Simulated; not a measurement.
**Response to strain and stress in PbS**

Take PbS in the rock salt structure (space group Fm-3m, No. 225) as the base.

```xyz
2
Lattice="0.0000 2.9513 2.9513 2.9513 0.0000 2.9513 2.9513 2.9513 0.0000" Properties=species:S:1:pos:R:3 pbc="T T T"
S      0.0000     0.0000     0.0000
Pb     2.9513     2.9513     2.9513
```

Cartesian axes are those of the cell as printed.

Atoms relax in every strained cell; under biaxial strain the out-of-plane vector relaxes, under stress the whole cell.

Levels (PAW): PBEsol (420 eV, without spin-orbit coupling); r2SCAN (500 eV, no spin-orbit coupling); HSE06 (420 eV, no spin-orbit coupling); PBEsol+SOC (420 eV, spin-orbit coupling included); HSE06+SOC (420 eV, spin-orbit coupling included).

Band gaps by level, all at the geometries relaxed with PBEsol:

| case | PBEsol | r2SCAN | HSE06 | PBEsol+SOC | HSE06+SOC |
|---|---|---|---|---|---|
| base | 0.19 eV | 0.55 eV | 0.72 eV | 0.24 eV | 0.22 eV |
| biaxial strain −0.66 %, plane normal [001] | 0.14 eV | 0.50 eV | 0.66 eV | 0.29 eV | 0.16 eV |
| isotropic strain +0.58 % | 0.26 eV | 0.62 eV | 0.80 eV | 0.17 eV | 0.30 eV |
| isotropic strain +3.33 % | 0.52 eV | 0.90 eV | 1.11 eV | 0.09 eV | 0.60 eV |
| 1 GPa uniaxial compression along x | 0.17 eV | 0.53 eV | 0.69 eV | 0.26 eV | 0.19 eV |
| strain (xx, yy, zz, yz, xz, xy) = (+0.73, −0.91, −1.48, +0.45, −1.28, +0.61) % | zero | 0.27 eV | – | 0.14 eV | – |

The other levels were not relaxed again; they use the same geometry. HSE06 gaps are upper bounds (no full band path). The spin-orbit shifts are approximate. PBEsol+SOC wrongly inverts the band edges at L in the base cell, so its gap first closes on expansion and has reopened in the normal order at +3.33 %; HSE06+SOC keeps the normal order, and its gap grows on expansion throughout. With Pb present, leaving out spin-orbit coupling can shift gaps and masses markedly. Relaxations keep the symmetry of their start, so a distortion to a lower symmetry or another phase is not found. A zero or small gap at this level can be the functional's error rather than a property of the material.
